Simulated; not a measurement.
Start from InP in the zinc blende structure (space group F-43m, No. 216).

```yaml
crystal:
  lattice:
    - [0.00000, 2.93928, 2.93928]
    - [2.93928, 0.00000, 2.93928]
    - [2.93928, 2.93928, 0.00000]
  atoms:
    - { symbol: P, position: [0.25000, 0.25000, 0.25000] }
    - { symbol: In, position: [0.00000, 0.00000, 0.00000] }
```

Cartesian axes are those of the cell as printed.

Method: plane-wave PAW DFT at the PBEsol level (unnamed code 420 eV), spin-orbit coupling left out.

Base values:

The shortest interatomic distance is 2.545 Å.

Modification: biaxial strain −3.70 %, plane normal [001], relaxed out of plane (Cartesian); in-plane vectors clamped, the third vector and the atoms free.

Question: Predict the new energy relative to the base.

Answer: The energy increases by 21 meV/atom.

Question: Estimate the effect on the shortest interatomic distance.

Answer: The shortest interatomic distance falls by 0.027 Å (2.545 Å → 2.518 Å).

Question: Predict the new out-of-plane strain.

Answer: The out-of-plane strain comes out as +4.01 %.

No phonon test of stability was made.
